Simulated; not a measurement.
Start of a relaxation of rock salt HfC, (001) cell, strained to LuN (held in plane at the lattice of LuN):

```yaml
crystal:
  lattice:
    - [3.36711, 0.00000, 0.00000]
    - [0.00000, 3.36711, 0.00000]
    - [0.00000, 0.00000, 4.57432]
  atoms:
    - { symbol: Hf, position: [0.00000, 0.00000, 0.00000] }
    - { symbol: C, position: [0.50000, 0.50000, 0.00000] }
    - { symbol: Hf, position: [0.50000, 0.50000, 0.50000] }
    - { symbol: C, position: [0.00000, 0.00000, 0.50000] }
```

These are PBE (plane waves to 420 eV, PAW) values and carry that method's errors. Spin–orbit coupling is left out. Its k-point mesh 11×11×8, Fermi–Dirac width 0.05 eV.

Held fixed: cell quantities a, b, angles; free forces relaxed under 0.01 eV/Å.

**Question.** What does it relax into, and how much energy is released?

**Answer.** The energy falls by 0.004 eV, and the end has space group I4/mmm, which the start had and the run cannot lower.

```yaml
crystal:
  lattice:
    - [3.36711, 0.00000, 0.00000]
    - [0.00000, 3.36711, 0.00000]
    - [0.00000, 0.00000, 4.60687]
  atoms:
    - { symbol: Hf, position: [0.00000, 0.00000, 0.00000] }
    - { symbol: C, position: [0.50000, 0.50000, 0.00000] }
    - { symbol: Hf, position: [0.50000, 0.50000, 0.50000] }
    - { symbol: C, position: [0.00000, 0.00000, 0.50000] }
```
